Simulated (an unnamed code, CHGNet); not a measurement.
## Ta (bcc), {112} plane, cut in the gap of 1.36 Å, slip along 1/2<111>

One fault in a tilted periodic cell of 12 layers (16.267 Å high, held); atoms relax along the normal alone, which with the held height raises the peaks somewhat. Slip vector 2.876 Å long. Levels: PBE (unnamed code, plane waves, PAW) and the machine-learned potential CHGNet 0.3.0.

Spin-orbit coupling is left out.

```csv
fraction of slip,CHGNet γ (mJ/m²),PBE γ (mJ/m²)
0.000,0,0
0.083,40,___
0.167,145,274
0.250,291,___
0.333,423,658
0.417,523,777
0.500,573,843
0.583,556,842
0.667,468,762
0.750,324,___
0.833,160,332
0.917,42,___
```

Question: What belongs in the gaps?

Answer: 
- 0.083, PBE γ (mJ/m²): 80
- 0.250, PBE γ (mJ/m²): 485
- 0.750, PBE γ (mJ/m²): 597
- 0.917, PBE γ (mJ/m²): 93

At the PBE peak CHGNet gives 68 % of the PBE energy.
